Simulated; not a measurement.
Input for Ru 3C with twin stacking, 12 layers (in a parent form that need not be the stable one):

Input:
```yaml
crystal:
  lattice:
    - [2.695341341, 0.0, 0.0]
    - [-1.34767067, 2.334234071, 0.000000019]
    - [0.0, 0.000000211, 26.408844164]
  atoms:
    - { symbol: Ru, position: [0.0, 0.0, 0.0] }
    - { symbol: Ru, position: [0.3333333, 0.6666667, 0.0833333] }
    - { symbol: Ru, position: [0.6666667, 1.3333333, 0.1666667] }
    - { symbol: Ru, position: [0.0, 0.0, 0.25] }
    - { symbol: Ru, position: [0.3333333, 0.6666667, 0.3333333] }
    - { symbol: Ru, position: [0.6666667, 1.3333333, 0.4166667] }
    - { symbol: Ru, position: [0.0, 0.0, 0.5] }
    - { symbol: Ru, position: [0.6666667, 1.3333333, 0.5833333] }
    - { symbol: Ru, position: [0.3333333, 0.6666667, 0.6666667] }
    - { symbol: Ru, position: [0.0, 0.0, 0.75] }
    - { symbol: Ru, position: [0.6666667, 1.3333333, 0.8333333] }
    - { symbol: Ru, position: [0.3333333, 0.6666667, 0.9166667] }
basis:
  ecutwfc: 420
  ecutrho_ratio: 4
  xc_grid: 2
kpoints:
  mp_grid: { grid: [27, 27, 4] }
hamiltonian:
  xc: pbe
  dispersion: none
  pseudopotentials: { kind: paw }
scf:
  n_extra_bands: 30
  occupations: { method: fermi_dirac, width: 0.1 }
output:
  forces: true
  stress: true
relax:
  f_tol: 0.01
  max_steps: 60
  cell: { fix: [a, b, gamma], stress_tol: 0.03 }
```

These are PBE (plane waves to 420 eV, PAW) values and carry that method's errors. No spin–orbit coupling; the runs are not spin-polarised. Its k-point mesh 27×27×4, Fermi–Dirac width 0.1 eV.

**Question.** Write the closing report of this run, without the band table and long remarks, to eight decimals at most.

**Answer.** 
```
SCF converged after 8 iterations
Free energy (F): -70543.292504 eV
Harris-Foulkes:  -70543.292504 eV  (|F-HF|=0.00e0)
Internal energy: -70542.861819 eV  (E = F + TS)
E sigma→0 (E₀):  -70543.077161 eV
Entropy (-TS):   -0.430685 eV (-35.890 meV/atom)
Fermi energy:    23.009577 eV
--- Per-component energies (eV) ---
  E_band       = -712.517464
  E_kinetic    = 6167.026685
  E_local      = -15309.405196  (includes V_loc(G=0)·N_el)
  E_nonlocal   = 4117.119724
  E_hartree    = 4920.929188
  E_xc         = -2285.585548
  E_vxc        = -2869.388711  (∫ρ·V_xc dr)
  E_paw        = -41528.611477  (= ΣΔE_a)
  E_vpaw       = -2659.726013  (= ΣTr[D̂ρ^β])
  E_aug_tail   = -0.002329  (compensation charges beyond the density's cutoff)
  E_ewald      = -26624.332866
  E_smearing   = -0.430685  (= −TS)
  E_closure    = 0.000000  (closes the sum)
  Σ components = -70543.292504   (vs F -70543.292504, Δ=0.00e0)
--- Forces (eV/Å), atoms counted from 1 ---
  atom   1  Ru    0.00000000     0.00000000     0.00000000
  atom   2  Ru    0.00000000     0.00000000    -0.00143891
  atom   3  Ru     0.00000000     0.00000000    -0.00115171
  atom   4  Ru    0.00000000     0.00000000    0.00000000
  atom   5  Ru    0.00000000    0.00000000     0.00115171
  atom   6  Ru     0.00000000    0.00000000     0.00143891
  atom   7  Ru     0.00000000    0.00000000    0.00000000
  atom   8  Ru    0.00000000     0.00000000    -0.00143891
  atom   9  Ru    0.00000000     0.00000000    -0.00115171
  atom  10  Ru    0.00000000     0.00000000     0.00000000
  atom  11  Ru     0.00000000    0.00000000     0.00115171
  atom  12  Ru    0.00000000    0.00000000     0.00143891
  max |Σ_I F_I| component: 1.47e-17 eV/Å
--- Stress (GPa, compression-positive) ---
        1.462699       0.000000       0.000000
        0.000000       1.462699       0.000000
        0.000000       0.000000       0.025735
  P = ⅓ Tr σ = 0.9837 GPa (9.837 kbar)
--- Relaxed structure (4 steps of the walk, 4 accepted, 1 SCFs on fresh bases) ---
  F+E_penalty+E_count = -70543.29250382 eV   max|allowed force component| = 1.439e-3 eV/Å   (the final SCF, on the basis selected at the relaxed cell)
  cell:  # Å, volume = 165.5838 Å³
    - [2.69534134, 0.0, 0.0]
    - [-1.34767067, 2.33423407, 0.0]
    - [0.0, -1.97345092e-9, 26.31841031]
  atoms:
    - { symbol: Ru, position: [0.0, 0.0, 0.0] }
    - { symbol: Ru, position: [0.33333333, 0.66666667, 0.08187753] }
    - { symbol: Ru, position: [0.66666667, 1.33333333, 0.16680763] }
    - { symbol: Ru, position: [0.0, 0.0, 0.25000000] }
    - { symbol: Ru, position: [0.33333333, 0.66666667, 0.33319237] }
    - { symbol: Ru, position: [0.66666667, 1.33333333, 0.41812247] }
    - { symbol: Ru, position: [0.0, 0.0, 0.50000000] }
    - { symbol: Ru, position: [0.66666667, 1.33333333, 0.58187753] }
    - { symbol: Ru, position: [0.33333333, 0.66666667, 0.66680763] }
    - { symbol: Ru, position: [0.0, 0.0, 0.75000000] }
    - { symbol: Ru, position: [0.66666667, 1.33333333, 0.83319237] }
    - { symbol: Ru, position: [0.33333333, 0.66666667, 0.91812247] }
```

Cost: roughly 12 core-minutes.
